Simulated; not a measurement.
Direct Si-to-Si hop of Si vacancy in SiMo3 (Pm-3n), neutral cell

Defect migration in SiMo3 (Pm-3n): Si vacancy, neutral cell. Method: PBE, PAW (plane waves to 420 eV).

64-site cell at the relaxed PBE lattice, a 2×2×2 k-point mesh shifted by half a step, smearing 0.10 eV, spin-restricted, no finite-size correction. Energies are static. Forms of the defect that were not tried may lie lower.

Barriers: single points on a 3×3×3 k-point mesh shifted by half a step at the bands' geometries (they differ from the bands' own by up to 0.09 eV, and are uncertain by about as much).

| Route | Start site over the lowest site run (eV) | Hop (Å) | Forward barrier (eV) | Backward barrier (eV) | Neighbours at the start | Neighbours at the saddle | Saddle order | Forward, on the band's own sampling (eV) |
|---|---|---|---|---|---|---|---|---|
| one Si atom jumps into the vacancy from a nearby Si site | 0.00 | 4.24 | 6.68 | 6.68 | 10 Mo at 2.74, 2 Mo at 2.75 Å | 3 Mo at 2.26 Å | not checked, on a symmetry element | 6.78 |

Paths come from climbing-image nudged elastic band runs.  A band can be held on a symmetry element, so unchecked saddle points there may be too high.
